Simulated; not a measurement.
The reference is ZnSiP2 in the chalcopyrite structure (space group I-42d, No. 122).

```
ZnSiP2
1.0
   -2.70935     2.70935     5.26972
    2.70935    -2.70935     5.26972
    2.70935     2.70935    -5.26972
Zn Si P
2 2 4
Cartesian
  0.00000   2.70935   2.63486
  0.00000   0.00000   0.00000
  2.70935   0.00000   2.63486
  0.00000   0.00000   5.26972
  1.35467   1.44839  -1.31743
  1.35467   1.26095   3.95229
  3.97030   1.35467   1.31743
 -1.26095   1.35467   6.58715
```

Cartesian axes are those of the cell as printed.

All numbers come from PBE, without spin-orbit coupling.

Base values:

```
Item                                  Result
---------------------  ---------------------
Valence-band top at Γ  0.00, -0.13, -0.13 eV
```

It is then changed as follows: uniaxial strain ε_xx = +5.37 %, all other strain components held at zero, atoms relaxed at fixed cell.

**Question.** Predict the new valence-band top at Γ and stress.

**Answer.** The valence-band top at Γ (three highest levels, from the VBM) goes from 0.00, -0.13, -0.13 eV to 0.00, -0.08, -0.41 eV; the stress (xx, yy, zz, yz, xz, xy; compression positive) is (-6.70, -2.41, -2.66, 0.00, 0.00, 0.00) GPa.

The levels and masses belong to the bands next to the band gap. Stability against distortions was not tested.
